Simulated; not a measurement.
**Band gap of 1T (CdI2-type) MgCl₂ at several levels of theory**

No measured gap is used here.

```tsv
level (code)	value (eV)	cell (Å³/atom)
LDA	5.34	20.88
PBE	5.66	26.47
PBEsol	5.64	24.04
PBE-D3(BJ)	5.55	22.20
G0W0@PBEsol	8.22 (direct)	22.68
```

Computed values are for a static lattice.  LDA, PBE, PBEsol, PBE-D3(BJ): the gap is read on the k mesh or supercell of the run alone and can be too large. LDA: LDA has no dispersion term either, though it tends to give short spacings of layers, chains or molecules. PBE, PBEsol: the cell comes from a level without a dispersion term, which matters for the spacing of layers, chains or molecules. Values are at the level's own relaxed cell; G0W0@PBEsol at the measured cell. The program's density-functional and Hartree–Fock values are scalar-relativistic unless marked +SOC, with PAW data made under PBE.

The program is a quantum-chemistry and plane-wave code.
